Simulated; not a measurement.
The reference is TlBr in the zinc blende structure (space group F-43m, No. 216; a = 7.3107 Å; a hypothetical phase, not in the database extracts checked).

Modification: a hydrostatic pressure of 30 GPa.

Levels (PAW): PBEsol (420 eV, no SOC); PBEsol+SOC (420 eV, spin-orbit coupling included).

The geometry is relaxed with PBEsol.

| Item | Result |
|---|---|
| PBEsol lowest conduction level above the VBM at special points | X 0.23 eV; U 1.53 eV; K 1.53 eV; W 2.26 eV |
| PBEsol pressure | 29.99 GPa |
| PBEsol electron mass | 1.7 mₑ along k, 0.36 mₑ across |

### Question
How does going to PBEsol+SOC change the lowest conduction level above the VBM at special points, pressure and electron mass?

### Answer
The lowest conduction level above the VBM at special points changes from X 0.23 eV; U 1.53 eV; K 1.53 eV; W 2.26 eV to X 0.06 eV; U 1.34 eV; K 1.34 eV; W 2.00 eV; the pressure falls by 0.74 GPa (29.99 GPa → 29.25 GPa); the electron mass becomes 1.9 mₑ along k, 0.36 mₑ across (at X) (PBEsol: 1.7 mₑ along k, 0.36 mₑ across).

Single points use the geometry relaxed with PBEsol. The spin-orbit shifts are approximate. Spin-orbit coupling, missing from the scalar runs, can matter with Tl. The levels and masses belong to the bands next to the band gap. Load acts through the strain it causes; cell and atoms are relaxed under it. Effective masses come from finite differences of ±0.01 Å⁻¹. Along k means along the line from Γ to the band edge. Whether these cells are dynamically stable was not tested. No other phases were tried under pressure.
